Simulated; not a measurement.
## Short convergence ladders for Sb (Pm-3m, 1 atom in the cell)

```yaml
crystal:
  lattice:
    - [3.07409, 0.00000, 0.00000]
    - [0.00000, 3.07409, 0.00000]
    - [0.00000, 0.00000, 3.07409]
  atoms:
    - { symbol: Sb, position: [0.00000, 0.00000, 0.00000] }
```

Base method: PBEsol, default PAW files made with PBE (plane waves).

Base settings: basis.ecutwfc = 420 eV; kpoints.mp_grid.grid = 11 11 11; hamiltonian.xc = pbesol; hamiltonian.pseudopotentials = {kind: paw} (the program's default PAW files); scf.occupations.method = gaussian; scf.occupations.width = 0.1 eV.

The count of work is k-points × plane waves × bands × iterations; it is no time. 

**The width of Fermi-Dirac smearing**

In this ladder: kpoints.mp_grid.grid = 18 18 18; scf.occupations.method = fermi_dirac.

Narrow widths need finer meshes than wide ones, so the last steps can hold mesh noise.

Only quantities that move along the ladder and can be compared are tabulated; pressure is left out, as mesh noise rules it at narrow widths, and forces are zero by symmetry.

| scf.occupations.width | free energy less the last step's (meV/atom) | energy extrapolated to zero width less the last step's (meV/atom) |
|---|---|---|
| 1 eV | -878.79 | 35.55 |
| 0.5 eV | -208.11 | 4.51 |
| 0.3 eV | -72.63 | 0.37 |
| 0.2 eV | -31.12 | -0.09 |
| 0.1 eV | -6.25 | 0.04 |
| 0.05 eV | 0.00 | 0.00 |

Widest scf.occupations.width that holds the energy extrapolated to zero width within 1 meV/atom of the last step, with all finer ones: 0.3 eV; the step before is off by 4.5 meV/atom.

Widest scf.occupations.width that holds the free energy within 5 meV/atom: not settled: the last two steps still differ by 6.2 meV/atom, over half the tolerance, so the ladder does not show it.

The extrapolation to zero width removes most of the smearing's effect on the energy.

**The width of Methfessel-Paxton smearing**

In this ladder: kpoints.mp_grid.grid = 18 18 18; scf.occupations.method = methfessel_paxton.

Narrow widths need finer meshes than wide ones, so the last steps can hold mesh noise.

Only quantities that move along the ladder and can be compared are tabulated; pressure is left out, as mesh noise rules it at narrow widths, and forces are zero by symmetry.

| scf.occupations.width | free energy less the last step's (meV/atom) |
|---|---|
| 1 eV | 1.00 |
| 0.5 eV | -0.36 |
| 0.3 eV | -0.09 |
| 0.2 eV | -0.02 |
| 0.1 eV | -0.11 |
| 0.05 eV | 0.00 |

Widest scf.occupations.width that holds the free energy within 0.5 meV/atom of the last step, with all finer ones: 0.5 eV; the step before is off by 1.00 meV/atom.

**The mesh under tetrahedron occupations**

In this ladder: scf.occupations.method = tetrahedron; scf.occupations.width = default.

Only quantities that move along the ladder and can be compared are tabulated.

| kpoints.mp_grid.grid | free energy less the last step's (meV/atom) | pressure (GPa) | count of work / last |
|---|---|---|---|
| 5 5 5 | 72.82 | -1.78 | 0.019 |
| 6 6 6 | 4.00 | -1.64 | 0.031 |
| 7 7 7 | -8.97 | -1.44 | 0.031 |
| 8 8 8 | -13.45 | -1.30 | 0.066 |
| 10 10 10 | 7.69 | -1.12 | 0.088 |
| 13 13 13 | -3.96 | -1.03 | 0.16 |
| 16 16 16 | 0.78 | -0.97 | 0.31 |
| 20 20 20 | 0.75 | -0.89 | 0.63 |
| 25 25 25 | 0.00 | -0.86 | 1.0 |

Coarsest kpoints.mp_grid.grid that holds the free energy within 2 meV/atom of the last step, with all finer ones: 16 16 16, at 0.31 of the last step's count of work; the step before is off by 4.0 meV/atom.

Coarsest kpoints.mp_grid.grid that holds the pressure within 0.2 GPa of the last step, with all finer ones: 13 13 13, at 0.16 of the last step's count of work; the step before is off by 0.26 GPa. The pressure still rises at every step, so the last step is not its converged limit, and the true error of a mesh can be larger than its distance from that step. The base run, with Gaussian smearing on 11 11 11, gives -0.45 GPa.

On the base run: the cell is simple cubic, which is not antimony's ambient structure (that is rhombohedral). It comes from a database of computed structures, without a prior relaxation at this level. Its lattice was rescaled by up to half a per cent. The program's pressure includes its estimate of the finite-basis (Pulay) stress.

Left out of this page: 4 runs of the series outside the window shown, repeating another row's setting, or not comparable.

Keys are those of the program.
